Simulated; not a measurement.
## Effect of pressure 1.5 GPa on CaO

Consider CaO in the rock salt structure (space group Fm-3m, No. 225; a = 4.767 Å).

Now apply this change: a hydrostatic pressure of 1.5 GPa.

Method: PBEsol (plane waves to 420 eV, PAW, without spin-orbit coupling). k-mesh 12×12×12 (Γ-centred); smearing 0.05 eV (Fermi–Dirac).

```csv
quantity,base,changed,shift
volume per atom,13.54 Å³,13.37 Å³,-0.17 Å³
density,3.44 g/cm³,3.48 g/cm³,+0.04 g/cm³
lattice parameter a,4.767 Å,4.747 Å,-0.020 Å
shortest interatomic distance,2.384 Å,2.374 Å,-0.010 Å
enthalpy H = E + PV relative to the base's energy,–,+0.13 eV/atom,–
band gap,3.54 eV,3.54 eV,-0.007 eV
gap character,"indirect, Γ → X","indirect, Γ → X",–
smallest direct gap,3.92 eV,3.91 eV,-0.01 eV
width of the top valence band,1.26 eV,1.28 eV,+0.026 eV
electron mass,"1.4 mₑ along k, 0.42 mₑ across (at X)","1.4 mₑ along k, 0.42 mₑ across (at X)",–
"hole mass (degenerate bands, along [100])","0.34, 2.8, 2.8 mₑ (at Γ)","0.34, 2.8, 2.8 mₑ (at Γ)",–
"valley order (the lowest conduction-band minima on the path, energy above the VBM, named in the base's zone)",X along ⟨100⟩ 3.54 eV; Γ 4.78 eV,X along ⟨100⟩ 3.54 eV; Γ 4.89 eV,–
```

Final structure:

```
CaO
1.0
    0.00000     2.37353     2.37353
    2.37353     0.00000     2.37353
    2.37353     2.37353     0.00000
Ca O
1 1
Direct
  0.00000   0.00000   0.00000
  0.50000   0.50000   0.50000
```

Load acts through the strain it causes; cell and atoms are relaxed under it. Effective masses come from finite differences of ±0.01 Å⁻¹. Along k means along the line from Γ to the band edge. Stability against distortions was not tested.

The program is a code for electronic structure.
